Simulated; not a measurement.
CsCl-type ScAg, treated with PBE-D4 (PAW).

Run with plane-wave cutoff 500 eV, no spin polarisation, scalar-relativistic PAW data made under PBE.

Computed at the level's own relaxed cell.

Estimate the volume per atom and lattice constant a that the calculation returns.


* **volume per atom**: 19.62 Å³/atom
* **lattice constant a**: 3.398 Å

The computed numbers hold no vibrational or temperature effects.

The result took roughly 40 core-seconds.

The program is a first-principles code.
